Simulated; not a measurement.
The slab is wurtzite AlN(10-10), 3x2 cell, 3 double layers, lowest double layer fixed; cell 9.3 x 10.0 Å; about 6 Å thick over the host's atoms, 24 atoms held. Calculation: PBE-D3(BJ) (plane waves to 420 eV, PAW). Sampling: 1x1x1 k points. The slab states were run without spin polarisation. Slab thickness, cell and mesh are as stated and are not converged limits. Energies are static: no zero-point or thermal part. Each state was relaxed from one prepared geometry.

One B2H6 a cell is brought to wurtzite AlN(10-10). Relaxed result near the molecule:

```
atom    x (Å)   y (Å)   z (Å)
------  -----  ------  ------
N(12)   0.007   6.835   7.223
Al(14)  1.555   7.424   6.444
N(15)   1.568   9.318   6.364
N(24)   3.114  11.820   7.217
Al(25)  3.114  10.044   7.080
N(36)   3.117   6.839   7.234
N(39)   4.663   9.318   6.361
B(a0)   3.811   7.805  10.679
B(a1)   2.816   8.533   9.476
H(a2)   3.522   7.436   9.425
H(a3)   3.045   8.871  10.753
H(a4)   4.961   8.125  10.735
H(a5)   3.343   6.976  11.405
H(a6)   3.394   9.426   8.869
H(a7)   1.646   8.353   9.341
```

Problem. What is the adsorption energy against the free B2H6 and the slab before, and how much of it is dispersion?

Solution. -0.69 eV (negative: bound); the D3 term gives -0.37 eV of it. Its closest contacts to the rest of the cell: H(a6)...Al(25) 1.91 Å, H(a2)...N(36) 2.31 Å, H(a6)...N(39) 2.81 Å.
